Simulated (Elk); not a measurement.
A self-consistent single point of LuB2Ru3 (P6/mmm, 6 atoms in the cell) with Elk.

Level of theory: PBEsol, all-electron FP-LAPW, Elk's shipped species files, default APW+lo basis (Elk).

```yaml
crystal:
  lattice:
    - [5.43879, 0.00000, 0.00000]
    - [-2.71940, 4.71013, 0.00000]
    - [0.00000, 0.00000, 3.01059]
  atoms:
    - { symbol: Lu, position: [0.00000, 0.00000, 0.00000] }
    - { symbol: B, position: [0.66667, 0.33333, 0.00000] }
    - { symbol: B, position: [0.33333, 0.66667, 0.00000] }
    - { symbol: Ru, position: [0.50000, 0.00000, 0.50000] }
    - { symbol: Ru, position: [0.50000, 0.50000, 0.50000] }
    - { symbol: Ru, position: [0.00000, 0.50000, 0.50000] }
```

Reference input (self-consistent single point, DFT, LDA (PW92), all-electron FP-LAPW, Elk's shipped species files, default APW+lo basis): xctype = 3; rgkmax = 7; stype = 0; swidth = 0.00999582 Ha; ngridk = 6 6 9; rmtscf = 0.87. This run's input differs from it in these lines:

```diff
@@ -4,3 +4,3 @@
 xctype
-  3
+  22
```

Output (repeated stretches shortened):

```
│ Self-consistent loop started │
│ Loop number : 1 │
 total energy                :     -28172.5574648
│ Loop number : 2 │
 total energy                :     -28174.8282573
RMS change in Kohn-Sham potential (target) :    3.861457216     (  0.1000000000E-05)
Absolute change in total energy (target)   :    2.270792458     (  0.1000000000E-03)
│ Loop number : 3 │
 total energy                :     -28171.4913660
RMS change in Kohn-Sham potential (target) :    3.736292992     (  0.1000000000E-05)
Absolute change in total energy (target)   :    2.769193147     (  0.1000000000E-03)
│ Loop number : 4 │
   [... lines left out ...]
Absolute change in total energy (target)   :   0.4347487702E-03 (  0.1000000000E-03)
│ Loop number : 18 │
 total energy                :     -28215.1561317
RMS change in Kohn-Sham potential (target) :   0.2485933031E-05 (  0.1000000000E-05)
Absolute change in total energy (target)   :   0.1186614390E-03 (  0.1000000000E-03)
│ Loop number : 19 │
 total energy                :     -28215.1560160
RMS change in Kohn-Sham potential (target) :   0.3526941016E-06 (  0.1000000000E-05)
Absolute change in total energy (target)   :   0.8602620801E-04 (  0.1000000000E-03)
Convergence targets achieved

│ Loop number : 20 │

Energies :
 Fermi                       :     0.426294665955
 total energy                :     -28215.1560497

Density of states at Fermi energy :    103.7254396
 (states/Hartree/unit cell)

Estimated indirect band gap :   0.1058857596E-02
 from k-point      9 to k-point     13
Estimated direct band gap   :   0.5874092965E-02
 at k-point     29

Charges :
 core                        :    134.0000000
 valence                     :    79.00000000
 interstitial                :    11.56975380
 muffin-tins (core leakage)
  species :    1 (Lu)
   atom    1                 :    68.58339794     (  0.9564979933E-05)
  species :    2 (B)
   atom    1                 :    3.416907811     (  0.3527346698E-03)
   atom    2                 :    3.416907811     (  0.3527346698E-03)
  species :    3 (Ru)
   atom    1                 :    42.00434421     (  0.6951294438E-06)
   atom    2                 :    42.00434421     (  0.6951294438E-06)
   atom    3                 :    42.00434421     (  0.6951294438E-06)
 total in muffin-tins        :    201.4302462
 total calculated charge     :    213.0073344
 total charge                :    213.0000000
 error                       :   0.7334436159E-02

│ Self-consistent loop stopped │
```

The run converged in 20 iterations. The count includes the last loop, which Elk runs after its targets are met. 

The starting cell comes from a database of computed structures (which also holds hypothetical and non-ambient phases and stackings), without a prior relaxation at this level. Spin-orbit coupling is off. Spin polarisation is off. Values depend on the basis (sphere radii, cutoffs, local orbitals), which need not be converged. The log's line on a gap gives a spacing of levels on this mesh, which the program prints for metals too.
